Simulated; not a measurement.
cubic perovskite BaTiO3, (001) cell, strained to SrVO3 (BaTiO3 held in this type, which need not be the stable form; untilted and non-polar, as the cell's symmetry holds it, where a distortion can lie lower; held in plane at the lattice of SrVO3): strain -4.01 and -4.01 % in plane, +3.31 % along the normal after relaxing.

```
CELL_PARAMETERS angstrom
      3.85821     0.00000     0.00000
      0.00000     3.85821     0.00000
      0.00000     0.00000     4.15252
ATOMIC_POSITIONS crystal
  Ba 0.00000 0.00000 0.00000
  O  0.50000 0.50000 0.00000
  Ti 0.50000 0.50000 0.50000
  O  0.50000 0.00000 0.50000
  O  0.00000 0.50000 0.50000
```

Values marked by level come from PBE (plane waves to 420 eV, PAW); HSE06 (plane waves to 420 eV, PAW). Geometries and values that name no level are of the first. Spin–orbit coupling is left out; the runs are not spin-polarised; PBE gaps are too small against experiment. Its k-point mesh 8×8×8, Fermi–Dirac width 0.01 eV. HSE06 ran on meshes of its own (5×5×5); its edges and gaps are taken over the mesh and over extra points off it, mostly where PBE has its edges.

All levels ran on one geometry.

| level | mesh | gap (eV) | valence edge over the mean potential (eV) | conduction edge (eV) |
|---|---|---|---|---|
| PBE | 8×8×8 | 1.73 | 5.12 | 6.85 |
| HSE06 | 5×5×5 | 3.16 | 4.07 | 7.23 |
